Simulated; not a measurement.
# A computed series for Au: response to strain

The reference is Au in the fcc (Cu type) structure (space group Fm-3m, No. 225; a = 4.1245 Å; relaxed with 0.1 eV smearing). Axes: x, y, z lie along the cube axes.

Strains are applied to the cell and any free atomic positions relax; under biaxial strain the out-of-plane vector relaxes too.

Computed with DFT with r2SCAN, PAW potentials and a 500 eV plane-wave cutoff, spin-orbit coupling left out.

```tsv
biaxial strain, plane normal [111], relaxed out of plane (%)	out-of-plane strain (%)
-2.5	3.80
-2.08	3.18
-1.67	2.59
-1.25	1.97
-0.83	?
-0.42	0.68
0	0.00
```

Question: Fit ε⊥ = −νε + γε² (strains in %) to the rows shown and predict the withheld row.

Answer: Least squares on the printed values gives ν = 1.62 (the biaxial Poisson response) and γ = -0.043 (largest residual 0.01 %); this predicts 1.32 %, and the run gives 1.32 %, in agreement.

Whether these cells are dynamically stable was not tested.
